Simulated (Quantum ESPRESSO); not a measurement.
A self-consistent single point of a (100) slab of Pt (cut from a parent of space group no. 225; 6 atoms in the cell) with Quantum ESPRESSO.

Method of the run: PBE, PSlibrary PAW (PBE) pseudopotentials (plane waves; Quantum ESPRESSO).

The change in words: lattice scaled in the plane by 0.98. Reference geometry:
```
Pt
1.0
    2.81667     0.00000     0.00000
   -2.81667     2.81667     0.00000
    0.00000     0.00000    25.85790
Pt
6
Cartesian
  0.00000   0.00000   9.97161
 -1.40833   1.40833   7.99999
  0.00000   0.00000  13.91470
 -1.40833   1.40833  11.94309
  0.00000   0.00000  17.85791
 -1.40833   1.40833  15.88629
```

Reference input (self-consistent single point, DFT, PBE, plane waves, PSlibrary PAW (PBE) pseudopotentials): ecutwfc = 45 Ry; ecutrho = 450 Ry; occupations = smearing; smearing = fermi-dirac; degauss = 0.0073499 Ry; mixing_mode = local-TF; potentials = {Pt: Pt.pbe-n-kjpaw_psl.1.0.0.UPF}; K_POINTS = automatic 9 9 1 0 0 0; conv_thr = 1e-10 Ry; mixing_beta = 0.4. This run's input differs from it in these lines:

```diff
@@ -27,4 +27,4 @@
 CELL_PARAMETERS angstrom
-   2.8166680000     0.0000000000     0.0000000000
-  -2.8166680000     2.8166680000     0.0000000000
+   2.7603350000     0.0000000000     0.0000000000
+  -2.7603350000     2.7603350000     0.0000000000
    0.0000000000     0.0000000000    25.8579000000
@@ -32,7 +32,7 @@
 Pt    0.0000000000    0.0000000000    9.9716078349
-Pt   -1.4083340000    1.4083340000    7.9999946757
+Pt   -1.3801675000    1.3801675000    7.9999946757
 Pt    0.0000000000    0.0000000000   13.9147048638
-Pt   -1.4083340000    1.4083340000   11.9430917046
+Pt   -1.3801675000    1.3801675000   11.9430917046
 Pt    0.0000000000    0.0000000000   17.8579053243
-Pt   -1.4083340000    1.4083340000   15.8862921651
+Pt   -1.3801675000    1.3801675000   15.8862921651
 K_POINTS automatic
```

Log, with long lists cut:

```
     Self-consistent Calculation

     iteration #  1     ecut=    45.00 Ry     beta= 0.40

---- Real-time Memory Report at c_bands before calling an iterative solver
           741 MiB given to the printing process from OS
           172 MiB allocation reported by mallinfo(arena+hblkhd)
------------------

     negative rho (up, down):  2.563E-03 0.000E+00

     total energy              =   -4483.59211746 Ry
     estimated scf accuracy    <       0.82967792 Ry

     iteration #  2     ecut=    45.00 Ry     beta= 0.40

---- Real-time Memory Report at c_bands before calling an iterative solver
   [... lines left out ...]
           838 MiB given to the printing process from OS
           221 MiB allocation reported by mallinfo(arena+hblkhd)
------------------

     negative rho (up, down):  2.822E-04 0.000E+00

     total energy              =   -4483.67135806 Ry
     estimated scf accuracy    <          1.9E-10 Ry

     iteration # 32     ecut=    45.00 Ry     beta= 0.40

---- Real-time Memory Report at c_bands before calling an iterative solver
           838 MiB given to the printing process from OS
           221 MiB allocation reported by mallinfo(arena+hblkhd)
------------------

     negative rho (up, down):  2.814E-04 0.000E+00
     End of self-consistent calculation

     the Fermi energy is     5.0370 ev

!    total energy              =   -4483.67135760 Ry
     estimated scf accuracy    <          9.2E-11 Ry
     smearing contrib. (-TS)   =      -0.02505738 Ry
     internal energy E=F+TS    =   -4483.64630022 Ry

      -> PAW hartree energy AE =     311.41808625 Ry
      -> PAW hartree energy PS =    -311.31832841 Ry
      -> PAW xc energy AE      =   -4251.08048816 Ry
      -> PAW xc energy PS      =     142.65177125 Ry
      -> total E_H with PAW    =    2010.57039488 Ry
      -> total E_XC with PAW   =   -4251.74343607 Ry

     convergence has been achieved in  32 iterations

     negative rho (up, down):  2.814E-04 0.000E+00

     Forces acting on atoms (cartesian axes, Ry/au):

   [... lines left out ...]
     Total force =     0.021023     Total SCF correction =     0.000046
   [... lines left out ...]

     negative rho (up, down):  2.814E-04 0.000E+00
          total   stress  (Ry/bohr**3)                   (kbar)     P=       22.73
   0.00012038   0.00000000   0.00000000           17.71        0.00        0.00
   0.00000000   0.00012038   0.00000000            0.00       17.71        0.00
   0.00000000   0.00000000   0.00022282            0.00        0.00       32.78

   JOB DONE.
```

The run converged in 32 iterations. Against the reference run the free energy goes down by 6.2 meV/atom and the largest force goes from 0.260 to 0.306 eV/Å.

The starting cell comes from a database of computed structures (which also holds hypothetical and non-ambient phases and stackings), without a prior relaxation at this level. The slab is cut from that crystal, and its faces are unrelaxed. Its lattice was rescaled in the plane by a random factor within 2.5 % of one. For this run, on top of that: lattice scaled in the plane by 0.98. Spin polarisation is off.

Cost on one core of a shared machine: roughly 7 min.
